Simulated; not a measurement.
Subject: the energy of the reaction as written. Reaction: cell B + 15 S (Fddd) → cell A + 15 Se (P3₁21). The sign is products less reactants.

Cell A: a layer of MoSe2 (P6₃/mmc), 48 atoms, hexagonal cell of 13.11 Å (148.8 Å²), symmetry P3m1 within 0.02 Å, 3.2 Å thick under 16 Å of vacuum, in-plane vectors held at the crystal's; planes from bottom to top: Se16 | Mo16 | S16, its two faces unlike (dipole correction applied); foreign atoms, making up the whole top plane in place of Se: 16 times S bound to 3 Mo at 2.42 Å; spin state with PBE: run without spin, k-point mesh 2×2×1.
```yaml
crystal:
  lattice:
    - [13.10857, 0.00000, 0.00000]
    - [-6.55429, 11.35236, 0.00000]
    - [0.00000, 0.00000, 18.97925]
  atoms:
    - { symbol: Mo, position: [0.00000, 0.00000, 0.50473] }
    - { symbol: S, position: [0.16667, 0.08333, 0.58448] }
    - { symbol: Se, position: [0.16667, 0.08333, 0.41579] }
    - { symbol: Mo, position: [0.00000, 0.25000, 0.50473] }
    - { symbol: S, position: [0.16667, 0.33333, 0.58448] }
    - { symbol: Se, position: [0.16667, 0.33333, 0.41579] }
    - { symbol: Mo, position: [0.00000, 0.50000, 0.50473] }
    - { symbol: S, position: [0.16667, 0.58333, 0.58448] }
    - { symbol: Se, position: [0.16667, 0.58333, 0.41579] }
    - { symbol: Mo, position: [0.00000, 0.75000, 0.50473] }
    - { symbol: S, position: [0.16667, 0.83333, 0.58448] }
    - { symbol: Se, position: [0.16667, 0.83333, 0.41579] }
    - { symbol: Mo, position: [0.25000, 0.00000, 0.50473] }
    - { symbol: S, position: [0.41667, 0.08333, 0.58448] }
    - { symbol: Se, position: [0.41667, 0.08333, 0.41579] }
    - { symbol: Mo, position: [0.25000, 0.25000, 0.50473] }
    - { symbol: S, position: [0.41667, 0.33333, 0.58448] }
    - { symbol: Se, position: [0.41667, 0.33333, 0.41579] }
    - { symbol: Mo, position: [0.25000, 0.50000, 0.50473] }
    - { symbol: S, position: [0.41667, 0.58333, 0.58448] }
    - { symbol: Se, position: [0.41667, 0.58333, 0.41579] }
    - { symbol: Mo, position: [0.25000, 0.75000, 0.50473] }
    - { symbol: S, position: [0.41667, 0.83333, 0.58448] }
    - { symbol: Se, position: [0.41667, 0.83333, 0.41579] }
    - { symbol: Mo, position: [0.50000, 0.00000, 0.50473] }
    - { symbol: S, position: [0.66667, 0.08333, 0.58448] }
    - { symbol: Se, position: [0.66667, 0.08333, 0.41579] }
    - { symbol: Mo, position: [0.50000, 0.25000, 0.50473] }
    - { symbol: S, position: [0.66667, 0.33333, 0.58448] }
    - { symbol: Se, position: [0.66667, 0.33333, 0.41579] }
    - { symbol: Mo, position: [0.50000, 0.50000, 0.50473] }
    - { symbol: S, position: [0.66667, 0.58333, 0.58448] }
    - { symbol: Se, position: [0.66667, 0.58333, 0.41579] }
    - { symbol: Mo, position: [0.50000, 0.75000, 0.50473] }
    - { symbol: S, position: [0.66667, 0.83333, 0.58448] }
    - { symbol: Se, position: [0.66667, 0.83333, 0.41579] }
    - { symbol: Mo, position: [0.75000, 0.00000, 0.50473] }
    - { symbol: S, position: [0.91667, 0.08333, 0.58448] }
    - { symbol: Se, position: [0.91667, 0.08333, 0.41579] }
    - { symbol: Mo, position: [0.75000, 0.25000, 0.50473] }
    - { symbol: S, position: [0.91667, 0.33333, 0.58448] }
    - { symbol: Se, position: [0.91667, 0.33333, 0.41579] }
    - { symbol: Mo, position: [0.75000, 0.50000, 0.50473] }
    - { symbol: S, position: [0.91667, 0.58333, 0.58448] }
    - { symbol: Se, position: [0.91667, 0.58333, 0.41579] }
    - { symbol: Mo, position: [0.75000, 0.75000, 0.50473] }
    - { symbol: S, position: [0.91667, 0.83333, 0.58448] }
    - { symbol: Se, position: [0.91667, 0.83333, 0.41579] }
```

Cell B: a layer of MoSe2 (P6₃/mmc), 48 atoms, hexagonal cell of 13.11 Å (148.8 Å²), symmetry P3m1 within 0.02 Å, 3.4 Å thick under 16 Å of vacuum, in-plane vectors held at the crystal's; planes from bottom to top: Se16 | Mo16 | Se15S; added, foreign or displaced atoms, within the planes: S bound to 3 Mo at 2.40 Å; spin state with PBE: run without spin, k-point mesh 2×2×1.
```yaml
crystal:
  lattice:
    - [13.10857, 0.00000, 0.00000]
    - [-6.55429, 11.35236, 0.00000]
    - [0.00000, 0.00000, 19.16901]
  atoms:
    - { symbol: Mo, position: [0.00035, 0.00032, 0.50034] }
    - { symbol: Se, position: [0.16829, 0.08516, 0.58725] }
    - { symbol: Se, position: [0.16643, 0.08311, 0.41238] }
    - { symbol: Mo, position: [0.00035, 0.25002, 0.50034] }
    - { symbol: Se, position: [0.16829, 0.33313, 0.58725] }
    - { symbol: Se, position: [0.16643, 0.33332, 0.41238] }
    - { symbol: Mo, position: [0.99998, 0.49997, 0.50033] }
    - { symbol: Se, position: [0.16692, 0.58308, 0.58767] }
    - { symbol: Se, position: [0.16656, 0.58344, 0.41275] }
    - { symbol: Mo, position: [0.99998, 0.75002, 0.50033] }
    - { symbol: Se, position: [0.16692, 0.83384, 0.58767] }
    - { symbol: Se, position: [0.16656, 0.83312, 0.41275] }
    - { symbol: Mo, position: [0.25012, 0.00023, 0.49989] }
    - { symbol: Se, position: [0.41687, 0.08516, 0.58725] }
    - { symbol: Se, position: [0.41668, 0.08311, 0.41238] }
    - { symbol: Mo, position: [0.25225, 0.25112, 0.49904] }
    - { symbol: Se, position: [0.41667, 0.33333, 0.40957] }
    - { symbol: Mo, position: [0.25012, 0.49988, 0.49989] }
    - { symbol: Se, position: [0.41687, 0.58171, 0.58725] }
    - { symbol: Se, position: [0.41668, 0.58357, 0.41238] }
    - { symbol: Mo, position: [0.25003, 0.75002, 0.50033] }
    - { symbol: Se, position: [0.41676, 0.83338, 0.58779] }
    - { symbol: Se, position: [0.41680, 0.83340, 0.41298] }
    - { symbol: Mo, position: [0.49998, 0.00032, 0.50034] }
    - { symbol: Se, position: [0.66653, 0.08347, 0.58790] }
    - { symbol: Se, position: [0.66671, 0.08329, 0.41296] }
    - { symbol: Mo, position: [0.49888, 0.25112, 0.49904] }
    - { symbol: Se, position: [0.66484, 0.33313, 0.58725] }
    - { symbol: Se, position: [0.66689, 0.33332, 0.41238] }
    - { symbol: Mo, position: [0.49888, 0.49775, 0.49904] }
    - { symbol: Se, position: [0.66484, 0.58171, 0.58725] }
    - { symbol: Se, position: [0.66689, 0.58357, 0.41238] }
    - { symbol: Mo, position: [0.49998, 0.74965, 0.50034] }
    - { symbol: Se, position: [0.66653, 0.83306, 0.58790] }
    - { symbol: Se, position: [0.66671, 0.83341, 0.41296] }
    - { symbol: Mo, position: [0.75000, 0.00000, 0.50048] }
    - { symbol: Se, position: [0.91694, 0.08347, 0.58790] }
    - { symbol: Se, position: [0.91659, 0.08329, 0.41296] }
    - { symbol: Mo, position: [0.74968, 0.25002, 0.50034] }
    - { symbol: Se, position: [0.91662, 0.33324, 0.58779] }
    - { symbol: Se, position: [0.91660, 0.33320, 0.41298] }
    - { symbol: Mo, position: [0.74977, 0.49988, 0.49989] }
    - { symbol: Se, position: [0.91616, 0.58308, 0.58767] }
    - { symbol: Se, position: [0.91688, 0.58344, 0.41275] }
    - { symbol: Mo, position: [0.74968, 0.74965, 0.50034] }
    - { symbol: Se, position: [0.91662, 0.83338, 0.58779] }
    - { symbol: Se, position: [0.91660, 0.83340, 0.41298] }
    - { symbol: S, position: [0.41667, 0.33333, 0.57776] }
```

Reference: Se (P3₁21), 3 atoms in the cell, k-point mesh 12×12×8 on the run's own vectors. Conventional cell: a = 4.0658 Å, b = 4.0658 Å, c = 5.1310 Å, α = 90.00°, β = 90.00°, γ = 120.00°.

Reference: S (Fddd), 32 atoms in the cell, k-point mesh 4×4×4 on the run's own vectors. Conventional cell: a = 10.3211 Å, b = 12.6924 Å, c = 24.3750 Å, α = β = γ = 90.00°.

All numbers come from an electronic-structure code, plane waves with PAW, the program's default PAW set, cutoff 420 eV. The structures are at rest with PBE+D3(BJ), within the held lattices; other levels are single points on them. HSE06 runs on coarser k-point meshes, mended by the PBE difference between the two meshes. Neutral cells; Fermi-Dirac smearing of at most 0.05 eV in the solids, energies taken to zero width. The lattices are those relaxed with PBE+D3(BJ), so at other levels the solids can be strained, which adds to the spread. Larger cells are relaxed from a start prepared with the learned potential CHGNet, on a coarser mesh till forces fall under 0.03 eV/Å, which some starts already meet. A dispersion term (D3(BJ), or D4 for r2SCAN) was computed beside these levels and is taken off wherever the name lacks it. The PAW files were made for PBE and serve at the other functionals too. Space groups of crystals are read within 0.01 Å. Static lattices, no vibrational contributions. Cells are local rest points, mostly with their start's symmetry. No Hubbard U is applied. No correction for cell size. Cell A has symmetry P3m1 within 0.02 Å and got no random move, so less symmetric positions, which may lie lower, weren't tried. Cell B has symmetry P3m1 within 0.02 Å and got no random move, so less symmetric positions, which may lie lower, weren't tried.

Task: What is the computed value (PBE+D3(BJ))?

Result: -5.17 eV, for cell B + 15 S (Fddd) → cell A + 15 Se (P3₁21).

Task: List the value at the remaining levels and say how far they part.

Result: 
```tsv
Functional	value (eV)	less PBE+D3(BJ)
PBE	-4.48	0.69
HSE06	-2.93	2.24
```

The levels shown span 2.24 eV, from PBE+D3(BJ) (-5.17) to HSE06 (-2.93).
